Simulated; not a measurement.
Base system: PbSe in the rock salt structure (space group Fm-3m, No. 225; a = 6.102 Å).

The change: S replaces 75.0 % of the Se, ordered in a cell of 8 atoms (starting symmetry Cmmm) and fully relaxed.

Levels (PAW): PBEsol (420 eV, no SOC); r2SCAN (500 eV, spin-orbit coupling left out); HSE06 (420 eV, spin-orbit coupling left out).

At the geometry relaxed with PBEsol, these levels gave the following band gaps, in shuffled order: (a) 0.63 eV, (b) 0.12 eV, (c) 0.47 eV.

Q: Match each gap to its level.

A: (a) HSE06; (b) PBEsol; (c) r2SCAN.

Single points use the geometry relaxed with PBEsol. HSE06 gaps are upper bounds (no full band path). These are small ordered cells, not random alloys; other orderings at the same x differ. Spin-orbit coupling, missing from the scalar runs, can matter with Pb. No phonon test of stability was made. A zero or small gap of Pb4SeS3, PbSe and PbS can be the functional's error rather than a property of the material.
